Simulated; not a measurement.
**The (110) surface of rock-salt LiF in its 1x1 cell (cut with top plane F + Li, bottom plane F + Li), outermost plane spacing 1.44 Å in the ideal cut**

All values below come from HSE06, at the PBE geometry (plane waves to 420 eV, PAW).

Set-up: 18 atoms, F9Li9, 11.5 Å thick at the start; mesh 5x4x1; 0.025 eV smearing; dipole correction on; single point; on the structure that PBE left under its start's symmetry; no spin, no spin-orbit, no U.

| Item | Value |
|---|---|
| surface energy (mean of both faces) | 49 meV/Å² |
| ionisation potential (bulk valence edge below the top vacuum level) | 9.39 eV |
| electron affinity (the ionisation potential less the bulk band gap) | -1.73 eV |
| cost | around 2.4 core-minutes (rough) |
